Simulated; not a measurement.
Cell of (CdSe)6/(AgCl)2 rock salt (001) superlattice on AgCl (CdSe held in this type, which need not be the stable form), relaxed at this level with a, b, angles of the cell held:

```yaml
crystal:
  lattice:
    - [3.96817, 0.00000, 0.00000]
    - [0.00000, 3.96817, 0.00000]
    - [0.00000, 0.00000, 23.06531]
  atoms:
    - { symbol: Cd, position: [0.00000, 0.00000, 0.00141] }
    - { symbol: Se, position: [0.50000, 0.50000, 0.99825] }
    - { symbol: Cd, position: [0.50000, 0.50000, 0.12470] }
    - { symbol: Se, position: [0.00000, 0.00000, 0.12616] }
    - { symbol: Cd, position: [0.00000, 0.00000, 0.25315] }
    - { symbol: Se, position: [0.50000, 0.50000, 0.25192] }
    - { symbol: Cd, position: [0.50000, 0.50000, 0.37827] }
    - { symbol: Se, position: [0.00000, 0.00000, 0.37950] }
    - { symbol: Cd, position: [0.00000, 0.00000, 0.50673] }
    - { symbol: Se, position: [0.50000, 0.50000, 0.50526] }
    - { symbol: Cd, position: [0.50000, 0.50000, 0.63001] }
    - { symbol: Se, position: [0.00000, 0.00000, 0.63318] }
    - { symbol: Ag, position: [0.00000, 0.00000, 0.75196] }
    - { symbol: Cl, position: [0.50000, 0.50000, 0.75755] }
    - { symbol: Ag, position: [0.50000, 0.50000, 0.87947] }
    - { symbol: Cl, position: [0.00000, 0.00000, 0.87388] }
```

Computed with PBE (plane waves to 420 eV, PAW). No spin–orbit coupling. Its k-point mesh 8×8×2, Fermi–Dirac width 0.01 eV.

Task: Give the plane-averaged electrostatic potential energy of an electron along the normal (the smooth PAW potential), about its mean over the cell.

Result: (z (Å), V (eV)): (0.000, -5.56); (0.288, -4.84); (0.577, -2.43); (0.721, -0.46); (1.009, 3.54); (1.297, 5.19); (1.586, 5.22); (1.874, 3.64); (2.018, 1.86); (2.307, -2.29); (2.595, -4.70); (2.883, -5.49); (3.027, -5.28); (3.316, -3.76); (3.604, -0.59); (3.892, 3.51); (4.181, 5.31); (4.325, 5.55); (4.613, 5.03); (4.901, 2.58); (5.190, -1.63); (5.478, -4.32); (5.622, -5.07); (5.910, -5.45); (6.199, -4.24); (6.487, -1.32); (6.631, 0.83); (6.920, 4.31); (7.208, 5.41); (7.496, 5.08); (7.785, 2.95); (7.929, 0.89); (8.217, -2.99); (8.505, -5.02); (8.794, -5.47); (9.082, -4.35); (9.226, -3.24); (9.514, 0.36); (9.803, 4.13); (10.091, 5.46); (10.235, 5.55); (10.524, 4.71); (10.812, 1.65); (11.100, -2.39); (11.388, -4.68); (11.533, -5.27); (11.821, -5.30); (12.109, -3.76); (12.398, -0.40); (12.686, 3.60); (12.830, 4.67); (13.118, 5.38); (13.407, 4.65); (13.695, 1.80); (13.839, -0.40); (14.128, -3.84); (14.416, -5.39); (14.704, -5.32); (14.992, -3.75); (15.137, -2.42); (15.425, 1.58); (15.713, 4.76); (16.002, 5.76); (16.290, 5.39); (16.434, 4.49); (16.722, 0.94); (17.011, -3.93); (17.299, -6.98); (17.443, -7.28); (17.731, -5.25); (18.020, -0.53); (18.308, 4.19); (18.596, 6.07); (18.741, 6.36); (19.029, 6.08); (19.317, 4.23); (19.606, -0.45); (19.894, -5.20); (20.038, -6.66); (20.326, -7.00); (20.615, -4.00); (20.903, 0.88); (21.047, 2.96); (21.335, 5.37); (21.624, 5.76); (21.912, 4.79); (22.200, 1.64); (22.345, -0.54); (22.633, -3.72); (22.921, -5.30)
